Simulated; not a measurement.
**GaN, point defects**

The parent structure is a 16-atom supercell of GaN in the wurtzite structure (space group P6_3mc, No. 186; a = 3.183 Å, c = 5.184 Å) at its relaxed geometry.

One neutral defect a cell, atoms relaxed at fixed cell.

All numbers come from r2SCAN (PAW; 500 eV plane waves; spin-orbit coupling left out).

```csv
change,pressure,largest displacement of a host atom from its site in the perfect cell
perfect supercell,0.0 GPa,–
"Ga interstitial (started 2.03 Å from the nearest host atom), symmetric start",25.9 GPa,0.16 Å
"Sb on a N site, symmetric start",27.9 GPa,0.77 Å
Al on a Ga site,[?],[?]
```

Complete the table.


- Al on a Ga site, pressure: -2.1 GPa
- Al on a Ga site, largest displacement of a host atom from its site in the perfect cell: 0.05 Å

In so small a cell the defect repeats every few ångströms: this is an ordered compound, not a dilute defect. A case with no gap was solved on a k-mesh chosen for an insulator, which is coarse for it. Defects with a symmetric start kept the site's symmetry and may sit on a saddle; the others started slightly shaken. Starting moments died away, wholly or in part, for Ga interstitial (started 2.03 Å from the nearest host atom), Sb on a N site and Al on a Ga site. For Al, which has as many valence electrons as the Ga it replaces, that is expected of a closed-shell insulator; for the Ga interstitial, which brings an odd number of electrons, another magnetic solution may exist.
